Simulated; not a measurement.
We look at the surface energy of the Cu(100) slab, the mean of its two faces. Reaction: 9 Cu (fcc) → cell A.

Cell A: a slab of Cu (fcc, Fm-3m) cut along (100), 9 atoms, square cell of 2.57 Å (6.6 Å²), symmetry P4/mmm, 14.4 Å thick under 16 Å of vacuum, in-plane vectors held at the crystal's; planes from bottom to top: Cu × 9; all atoms within 0.5 Å of the crystal's sites, so no reconstruction; spin state with PBE: run without spin, k-point mesh 18×18×1.
```
Cu
1.0
    2.56669     0.00000     0.00000
    0.00000     2.56669     0.00000
    0.00000     0.00000    30.51940
Cu
9
Direct
  0.00000   0.00000   0.26366
  0.50000   0.50000   0.32129
  0.00000   0.00000   0.38102
  0.50000   0.50000   0.44053
  0.00000   0.00000   0.50000
  0.50000   0.50000   0.55947
  0.00000   0.00000   0.61898
  0.50000   0.50000   0.67871
  0.00000   0.00000   0.73634
```

Reference: Cu (fcc, Fm-3m), 1 atom in the cell, a perfect crystal on lattice vectors that match the other cells'; spin state with PBE: run without spin, k-point mesh 18×18×25 on the run's own vectors.

All numbers come from an electronic-structure code, plane waves with PAW, the program's default PAW set, cutoff 420 eV. The structures are at rest with PBE, within the held lattices. Neutral cells; Fermi-Dirac smearing of at most 0.10 eV in the solids, energies taken to zero width. A dispersion term (D3(BJ), or D4 for r2SCAN) was computed beside these levels and is taken off wherever the name lacks it. Static lattices, no vibrational contributions. No structure search was made; lower ones may exist. No correction for cell size.

Question: What is the computed value (PBE)?

Answer: 1.49 J/m², for 9 Cu (fcc) → cell A.
